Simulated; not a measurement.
**GaS (1×1) on ZrS2 (1×1), started at antiparallel, no shift (ZrS2 octahedral (1T); facing S atop S, which symmetry holds and which is mostly a maximum against sliding; layers strained to one cell)**

Levels used, each named beside its values: PBE+D3(BJ) (plane waves to 420 eV, PAW); PBE+D3(BJ) with spin-orbit coupling (plane waves to 420 eV, PAW); HSE06 (plane waves to 420 eV, PAW). Geometries and values that name no level are of the first. Values not marked SOC have no spin–orbit coupling; PBE gaps are too small against experiment. Its k-point mesh 9×9×1, Fermi–Dirac width 0.01 eV. HSE06 ran on meshes of its own (9×9×1); its edges and gaps are taken over the mesh and over extra points off it, mostly where PBE has its edges. A dipole correction is on.

* **gap between facing atomic planes**: 3.50 Å
* **step of the vacuum level across the stack (top less bottom)**: -0.18 eV
* **in-plane strain of GaS against the same sheet relaxed alone**: +1.6 %
* **interaction energy of the frozen layers**: -14.1 meV/Å²
* **interaction energy without the D3 term at this geometry**: +2.6 meV/Å²
* **PBE gap over the mesh and listed points off it**: 0.94 eV, indirect (lowest direct gap 1.47 eV)
* **valence and conduction edges under the vacuum level of the lower face**: 6.26 and 5.32 eV
* **HSE06 gap at the same geometry**: 1.64 eV
* **PBE+SOC gap at the same geometry**: 0.94 eV
* **valence and conduction offsets, upper less lower, from the shift of the potential inside the sheets**: +0.04 and +1.16 eV
* **pair of offsets from the separate layers' vacuum levels**: +0.21 and +1.33 eV

```yaml
crystal:
  lattice:
    - [3.64892, 0.00000, 0.00000]
    - [-1.82446, 3.16006, 0.00000]
    - [0.00000, 0.00000, 28.64000]
  atoms:
    - { symbol: S, position: [0.66667, 0.33333, 0.30643] }
    - { symbol: Zr, position: [0.00000, 0.00000, 0.35738] }
    - { symbol: S, position: [0.33333, 0.66667, 0.40816] }
    - { symbol: S, position: [0.33333, 0.66667, 0.53052] }
    - { symbol: Ga, position: [0.66667, 0.33333, 0.56759] }
    - { symbol: Ga, position: [0.66667, 0.33333, 0.65318] }
    - { symbol: S, position: [0.33333, 0.66667, 0.69035] }
```
